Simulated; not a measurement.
## Co on the 1x1 (10-10) surface of wurtzite AlN (cut with top plane Al + N), one in a 2x1 cell, started at the site 'hollow Al'

Host crystal: wurtzite AlN, with a band gap (PBE, scalar-relativistic without spin-orbit coupling).

These are PBE (plane waves to 420 eV, PAW) values and carry that method's errors.

Model: 33-atom slab, 8.9 Å thick at the start under the adsorbate (thin: gaps and levels are the slab's own), 3x4x1 mesh, Fermi-Dirac 0.01 eV, dipole correction, 16 atoms held, the rest relaxed; no symmetry held; spin-polarised, ending with about 3.0 μB a cell; orders that need a larger cell were not tried, no spin-orbit, no U, no dispersion correction. At the end it is bonded to Al + N. In PBE it is, or lies within 0.03 eV of, the lowest of the starts that converged.

* **adsorption energy against an atom of hcp Co, ferromagnetic**: 56.4 kcal/mol
* **change of the step from the bottom to the top vacuum level, against the clean slab**: -0.13 eV
* **energy released by relaxation**: 0.87 eV
* **height of the binding atom over the mean of the host atoms within 0.3 Å of the top one**: 1.544 Å
* **magnetic moment of the cell**: 3.00 μB
* **nearest host atoms of the binding atom**: N at 1.89 Å, Al at 2.52 Å, Al at 2.91 Å
* **largest move of a host atom**: 0.34 Å
* **note**: in the relaxation the adsorbate left its starting site by 0.8 Å
* **cost**: roughly 28 core-minutes

A negative adsorption energy means that the adsorbate is more stable on the surface than in its reference.
